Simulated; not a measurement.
# PbTiO3, pressure series

Consider PbTiO3 (space group P4mm, No. 99; a = 3.842 Å, c = 4.487 Å).

Cell and atoms are relaxed at each pressure.

Computed with r2SCAN, no spin-orbit coupling.

| pressure (GPa) | band gap (eV) |
|---|---|
| -2 | 2.25 |
| -1 | 2.20 |
| 0 | 2.15 |
| 3 | ? |
| 7 | 1.94 |
| 15 | 1.84 |

Task: Fit E_g = E₀ + αP + βP² to the rows shown and predict the withheld row.

Result: Least squares on the printed values gives E₀ = 2.16 eV, α = -40.7 meV/GPa, β = 1.3 meV/GPa² (largest residual 0.01 eV); this predicts 2.05 eV, and the run gives 2.02 eV, 0.03 lower.

Spin-orbit coupling, missing from the scalar runs, can matter with Pb. Load acts through the strain it causes; cell and atoms are relaxed under it. Whether these cells are dynamically stable was not tested. Competing high-pressure phases were not computed. The final runs are not spin-polarised.
